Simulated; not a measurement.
# How far PBE and r2SCAN part for Ta, x(V) = 0.333, 3 atoms, I4/mmm

Take Ta in the bcc (W type) structure (space group Im-3m, No. 229; a = 3.320 Å) as the base.

(Cell as relaxed with PBE.)

Levels (PAW): PBE (420 eV, no spin-orbit coupling); r2SCAN (500 eV, spin-orbit coupling left out).

Each level relaxes its own structure.

```csv
base,PBE,r2SCAN
volume per atom,18.29 Å³,18.05 Å³
lattice parameter a,3.320 Å,3.305 Å
band gap,zero,zero
```

Modification: V replaces 33.3 % of the Ta, ordered in a cell of 3 atoms (starting symmetry I4/mmm) and fully relaxed. The PBE run of this cell is without spin; the r2SCAN run is spin-polarised, with a moment of 1.1 μB set on V.

```json
[
 {"quantity": "mixing energy (to 0.01 eV only: unlike meshes or grids)", "PBE": "+0.02 eV/atom", "r2SCAN": "___"},
 {"quantity": "shortest interatomic distance", "PBE": "2.747 Å", "r2SCAN": "___"}
]
```

Problem. Predict the r2SCAN column.

Solution. 
- mixing energy (to 0.01 eV only: unlike meshes or grids), r2SCAN: +0.02 eV/atom
- shortest interatomic distance, r2SCAN: 2.749 Å

PBE's shortest interatomic distance lies 0.002 Å below r2SCAN's (0.1 %); the two agree on the mixing energy. The difference in distance mixes the change of functional with the unlike spin treatment. Neither level is exact; r2SCAN is the comparison here, not a measurement.

Other magnetic orders, which the real material may have, were not ruled out. These are small ordered cells, not random alloys; other orderings at the same x differ. No phonon test of stability was made. Seeded moments were not kept for x(V) = 0.333, 3 atoms, I4/mmm under PBE, nor for Ta → V under either functional. Spin-polarised in the final run: r2SCAN Ta2V; the other runs are not.
